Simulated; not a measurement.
Consider a (0001) superlattice of 6 layers of ZnSe and 6 of CdSe (both in the wurtzite type), in-plane lattice that of ZnSe; the cell holds Zn6Se12Cd6 (ZnSe held in this type, which need not be the stable form). Offsets are the edge of CdSe less that of ZnSe.

Levels used, each named beside its values: PBE (plane waves to 420 eV, PAW); HSE06 (plane waves to 420 eV, PAW); HSE06 with spin-orbit coupling (plane waves to 420 eV, PAW). Geometries and values that name no level are of the first. Values not marked SOC have no spin–orbit coupling; PBE gaps are too small against experiment. Its k-point mesh 9×9×1, Fermi–Dirac width 0.01 eV. HSE06 ran on meshes of its own (6×6×1, 6×6×3); its edges and gaps are taken over the mesh and over extra points off it, mostly where PBE has its edges.

Problem. Predict its period, gap and band alignment.

Solution. 
| Quantity | Result |
|---|---|
| period | 42.80 Å |
| in-plane lattice vector | 4.048 Å |
| strain of bulk CdSe held on this lattice, in plane and along the normal | -7.65 %, then +6.50 % |
| PBE gap of the superlattice over the mesh and listed points off it | 0.26 eV |
| slope of the mean potential energy in ZnSe | +2.6 MV/cm × e |
| slope of the mean potential energy in CdSe | -2.2 MV/cm × e |
| HSE06 gap of the superlattice over the mesh and listed points off it | 1.10 eV |
| HSE06+SOC gap of the superlattice over the mesh and listed points off it | 0.96 eV |
| valence offset, CdSe less ZnSe (PBE) | +0.41 eV |
| valence offset, CdSe less ZnSe (HSE06 edges on the PBE line-up) | +0.48 eV |
